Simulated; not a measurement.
NiGe (0 0 1) on silicon (0 0 1), P on 4 of 4 substrate sites at each interface (film strained to the substrate, started from cuts of the bulks and a machine-learned relaxation; slabs Si40P8 and Ni24Ge24, which can lie off the formulas)

A periodic stack without vacuum, NiGe (0 0 1) on silicon (0 0 1), P on 4 of 4 substrate sites at each interface (film strained to the substrate, started from cuts of the bulks and a machine-learned relaxation; slabs Si40P8 and Ni24Ge24, which can lie off the formulas): substrate slab Si40P8, film Ni24Ge24, surface cells [[0, -1], [4, 1]] and [[1, 0], [1, 3]], film strained by +1.5 and +4.6 %, outermost planes Si/Si and Ge/Ge as cut, which need not be the usual terminations and can put a slab off its formula.

The start was prepared with a machine-learned potential, and the result is one local minimum, with the in-plane cell held and forces under 0.04 eV/Å; the film can end far from its bulk form.

Level of theory: PBE (plane waves to 420 eV, PAW). Scalar-relativistic, without spin–orbit coupling; the runs are not spin-polarised; PBE gaps are too small against experiment. Its k-point mesh 5×3×1, Fermi–Dirac width 0.05 eV.

| Property | Value |
|---|---|
| interface area | 59.8 Å² |
| period | 27.99 Å |
| heights between the nearest atoms of the two slabs at the two interfaces | 0.68 and 1.22 Å |
| Ni–P contacts across the interfaces within 1.22 times the sum of covalent radii | 8, mean 2.31 Å |
| Ge–P contacts across the interfaces within 1.22 times the sum of covalent radii | 5, mean 2.43 Å |
| Ge–Si contacts across the interfaces within 1.22 times the sum of covalent radii | 1, mean 2.48 Å |
| hole barrier (PBE, at the middle of a substrate layer that carries a field) | 0.45 eV |
| electron barrier (PBE, at the middle of a substrate layer that carries a field) | 0.15 eV |
| slope of the mean potential energy in the substrate | +1.1 MV/cm × e |

```xyz
96
Lattice="5.4699 0.0002 0.0331 5.4706 10.9384 -0.1666 1.0855 -0.5174 28.0069" Properties=species:S:1:pos:R:3 pbc="T T T"
Si     5.3936    -0.0492     1.9794
Si     2.6490     2.5780     2.0608
Si     5.4991     5.3868     1.7669
Si     8.2008     8.0082     1.6846
P      0.8444     1.7412     0.7423
P      4.5299     3.3844     0.9010
P      6.7239     6.7990     0.3062
P      9.6710     9.4192     0.4712
Si     2.6391    -0.1510     4.7259
Si     5.4136     2.6927     4.6100
Si     8.2043     5.4529     4.6389
Si     5.4438     8.1444     4.4489
Si     3.9982     1.2006     3.4068
Si     6.8247     4.1179     3.2951
Si     4.0714     6.7238     3.1240
Si     6.8460     9.4721     3.0420
Si     5.3811    -0.0145     7.4113
Si     2.6648     2.7028     7.3319
Si     5.4430     5.4723     7.3080
Si     8.1497     8.1768     7.3027
Si     1.2824     1.3209     5.9887
Si     4.0646     4.0694     5.9864
Si     6.7896     6.8371     5.9137
Si     9.5340     9.4816     5.9010
Si     2.6156     0.0518    10.1512
Si     5.3700     2.7864    10.0866
Si     8.1930     5.4439    10.0655
Si     5.3908     8.2624     9.9823
Si     4.0058     1.3731     8.7576
Si     6.7847     4.1059     8.7087
Si     4.0516     6.8293     8.6534
Si     6.7666     9.6003     8.6024
Si     5.3024     0.1580    12.8988
Si     2.5766     2.7888    12.9047
Si     5.5216     5.5506    12.7581
Si     8.1162     8.2160    12.6628
Si     1.2308     1.4657    11.4748
Si     4.0401     4.1193    11.5293
Si     6.7896     6.8643    11.2863
Si     9.4676     9.6573    11.3619
P      2.4802    -0.1870    15.4849
P      3.9949     3.0103    16.0300
P      8.6925     5.4481    15.4074
P      5.0784     8.6645    15.2004
Si     3.7998     1.3734    14.3800
Si     6.9557     4.4186    14.2929
Si     4.1544     6.9824    13.9895
Si     6.6541     9.5979    13.8830
Ni     5.2899     0.7780    20.3636
Ni     5.3238     4.4090    20.2814
Ni     5.3514     8.0917    20.1502
Ni     5.1920     2.6523    17.9601
Ni     5.3203     6.1025    18.0726
Ni    10.7668     9.9023    18.0534
Ni     2.4579     2.6443    17.5613
Ni     8.0010     6.1591    17.3929
Ni     7.9955     9.7885    17.4002
Ni     2.5718     0.7898    20.9969
Ni     8.0531     4.4227    20.9950
Ni     8.0752     8.0916    20.8407
Ge     6.4075     0.7669    17.0703
Ge     6.3501     4.3231    16.6971
Ge     6.4410     7.9443    16.9938
Ge     4.2153     2.6106    21.5041
Ge     9.7096     6.3082    21.3960
Ge     9.7032     9.8954    21.3955
Ge     6.9131     2.5848    19.7881
Ge     7.0012     6.2188    19.7114
Ge     7.0004     9.9004    19.6222
Ge     3.6115     0.7400    18.6316
Ge     3.5825     4.4687    18.7008
Ge     9.1792     8.0005    18.4818
Ni     5.2515     0.7282    25.9488
Ni     5.4007     4.5403    25.6309
Ni    10.7643     8.3869    26.1325
Ni     5.2386     2.6109    23.7989
Ni     5.2268     6.3224    23.6254
Ni    10.7137     9.9207    23.7243
Ni     7.9547     2.6555    23.1677
Ni     7.9779     6.3520    23.0177
Ni     7.9748     9.9004    23.0498
Ni     2.5918     1.0321    26.6639
Ni     8.1933     4.7322    26.5720
Ni     8.0186     8.0110    26.5308
Ge     6.3256     0.7917    22.6589
Ge     6.2985     4.4371    22.5775
Ge     6.3392     8.1294    22.4656
Ge     4.3218     2.8043    26.8183
Ge    10.1106     6.2379    27.0946
Ge     9.3045    10.0598    27.0377
Ge     6.9498     2.7265    25.4821
Ge     6.9136     6.3823    25.2685
Ge     6.9788     9.9839    25.3686
Ge     3.5642     0.8264    24.3223
Ge     3.5525     4.5467    24.2054
Ge     9.1080     8.1297    24.3359
```
